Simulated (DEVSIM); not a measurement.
System: Ni/Ta2O5/n-Ge capacitor, at 300 K.

```csv
layer (left to right),material,thickness (nm),Nd (cm⁻³)
1,Ta2O5,14.0,-
2,Ge,14000,1.9e15
```

Metal gate on the left, work function 5.1 eV. Fixed charge at the semiconductor interface 1.3e12 cm⁻² (in units of +e); no interface traps.

The device is made up for the run: typed textbook-type constants, with dimensions and the other settings drawn at random. Values at 300 K.

| parameter | Ta2O5 | Ge |
|---|---|---|
| gap (eV) | 4.4 | 0.664 |
| affinity (eV) | 3.3 | 4 |
| permittivity | 24 | 16 |
| Nc (cm⁻³) | - | 1.04e19 |
| Nv (cm⁻³) | - | 6e18 |

Model (solved in DEVSIM): 1D Poisson equation in equilibrium, Boltzmann statistics, complete ionisation; no quantum confinement or tunnelling. Metal contacts follow the ideal Schottky-Mott rule: no Fermi-level pinning, no interface dipoles.

**Question.** Give the band bending (positive: bands bend down) and minority sheet density.

**Answer.** 
| Vg (V) | ψs (V) | minority carriers (cm⁻²) |
|---|---|---|
| 0.15 | -0.435 | 1.4e12 |
| 0.3 | -0.383 | 4.5e11 |
| 0.45 | -0.278 | 2.5e10 |
| 0.6 | -0.134 | 5.0e8 |
| 0.75 | 0.009 | 3.2e8 |
| 0.9 | 0.125 | 3.2e8 |
| 1.05 | 0.189 | 3.2e8 |
